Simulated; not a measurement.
## NbN under a change: isotropic strain −1.90 %

The reference is NbN in the rock salt structure (space group Fm-3m, No. 225; a = 4.422 Å; relaxed with 0.1 eV smearing).

Modification: the cell is scaled by 0.9810 in all directions, atoms relaxed at fixed cell.

Method: DFT with PBE, PAW potentials and a 420 eV plane-wave cutoff, spin-orbit coupling left out. Settings: 22×22×22 k-points, 0.1 eV Fermi–Dirac smearing.

- Volume per atom: 10.20 Å³ (base 10.81 Å³)
- Space group: Fm-3m (No. 225) (base Fm-3m (No. 225))
- Energy relative to the base (free energy F): +36 meV/atom
- Pressure: 20.0 GPa (base 0.0 GPa)
- Band gap: zero (base zero)

Whether these cells are dynamically stable was not tested. All final runs are without spin polarisation.
